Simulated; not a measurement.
Rutile MgH2, treated with PBE (plane waves, PAW).

A relaxed, unreconstructed slab of the (110) face has 24 atoms, two equal faces of 19.247 Å² each and an energy of -15647.6489 eV. A bulk cell of 12 atoms with the same orientation and in-plane k mesh has -7824.3842 eV. Energies are extrapolated to zero smearing.

Numerical settings: plane-wave cutoff 500 eV, 10×4×1 k mesh (along the axes of the cell as run), gaussian smearing 0.02 eV, scalar-relativistic PAW data made under PBE.

Worked out: γ = (E_slab − N E_bulk per atom)/2A = [-15647.6489 − 24 × (-7824.3842/12)]/(2 × 19.247) = 0.0291 eV/Å². With 16.022 J/m² per eV/Å² this is 0.47 J/m², or 0.56 eV per surface cell and face.
